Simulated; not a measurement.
ZnS (F-43m), r2SCAN with spin-orbit coupling, rigid bands. Band gap 2.69 eV, N_c = 2.32e18 cm⁻³ and N_v = 5.17e19 cm⁻³ at 300 K, conductivity masses of 0.205 mₑ (electrons) and 0.868 mₑ (holes). Take k_BT = 0.02585 eV.

**Question.** What thermal injection velocity √(2k_BT/πm) limits a ballistic channel?

**Answer.** 1.19e7 cm/s for electrons and 5.77e6 cm/s for holes, a ratio of √(m_h/m_e) = 2.06, for dilute carriers.

**Question.** A film of it is 3 nm thick. Estimate the confinement energies in an infinite well.

**Answer.** ħ²π²/(2m t²) = 0.376 eV·nm²/(m/mₑ × t²) gives 204 meV for electrons and 48.1 meV for holes, so the gap would widen to about 2.94 eV. Finite barriers and nonparabolic bands lower this, and with several valleys or bands the heaviest mass along the normal sets the lowest level, not this average.

**Question.** Find the intrinsic carrier density and the intrinsic Fermi level.

**Answer.** n_i = √(N_c N_v) exp(−E_g/2k_BT) = 1.10e19 × exp(−52.03) = 2.8e-4 cm⁻³. The level lies (k_BT/2) ln(N_v/N_c) = 40 meV from mid-gap (positive towards the conduction band). Each 0.1 eV added to the gap lowers n_i by a factor of 6.9.

Rigid bands with the computed gap; masses take one relaxation time for all states.
